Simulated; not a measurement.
Starting structure for OH on the 1x1 (001) surface of C54 TiSi2 (cut with top plane 2 Si + Ti), one in a 1x1 cell, started at the site 'hollow Si-Si-Ti'.

Host crystal: C54 TiSi2, a metal or without a clear band gap (PBE).

```yaml
crystal:
  lattice:
    - [4.78268, 0.00000, 0.00000]
    - [-2.36693, 4.15591, 0.00000]
    - [0.00000, 0.00000, 25.50000]
  atoms:
    - { symbol: Si, position: [0.82439, 0.63900, 0.37393] }
    - { symbol: Si, position: [0.17561, 0.36100, 0.37393] }
    - { symbol: Ti, position: [0.50000, 0.00000, 0.37488] }
    - { symbol: Si, position: [0.66577, 0.33986, 0.45818] }
    - { symbol: Si, position: [0.33423, 0.66014, 0.45818] }
    - { symbol: Ti, position: [0.00000, 0.00000, 0.45624] }
    - { symbol: Si, position: [0.33423, 0.16014, 0.54182] }
    - { symbol: Si, position: [0.66577, 0.83986, 0.54182] }
    - { symbol: Ti, position: [0.00000, 0.50000, 0.54376] }
    - { symbol: Si, position: [0.17561, 0.86100, 0.62607] }
    - { symbol: Si, position: [0.82439, 0.13900, 0.62607] }
    - { symbol: Ti, position: [0.50000, 0.50000, 0.62512] }
    - { symbol: O, position: [0.15243, 0.50169, 0.68724] }
    - { symbol: H, position: [0.26742, 0.50169, 0.71862] }
```

The numbers are results of PBE (plane waves to 420 eV, PAW), not measurements.

Model: 14-atom slab, 6.4 Å thick at the start under the adsorbate (thin: gaps and levels are the slab's own), 8x8x1 mesh, Fermi-Dirac 0.1 eV, dipole correction, 6 atoms held, the rest relaxed; no symmetry held; no spin, no spin-orbit, no U, no dispersion correction. Held atoms (counted from 1): 1, 2, 3, 4, 5, 6.

**Question.** Which atoms move most when this structure relaxes, how far, and what energy is gained?

**Answer.** the energy falls by 0.80 eV. At the end it is bonded to Ti. In PBE it is, or lies within 0.03 eV of, the lowest of the starts that converged. Moves over a fifth of the largest (Å, atoms counted from 1):

| atom | Δx | Δy | Δz |
|---|---|---|---|
| O13 | 1.67 | 0.03 | 0.50 |
| H14 | 1.36 | 0.68 | 0.37 |

Path of the relaxation:

| step | E − E_final (eV) | largest force component (eV/Å) |
|---|---|---|
| 1 | 0.795 | 0.894 |
| 3 | 0.659 | 1.122 |
| 6 | 0.502 | 0.889 |
| 8 | 0.277 | 1.539 |
| 11 | 0.060 | 0.177 |
| 13 | 0.010 | 0.087 |
| 17 | 0.001 | 0.081 |
| 19 | 0.000 | 0.011 |
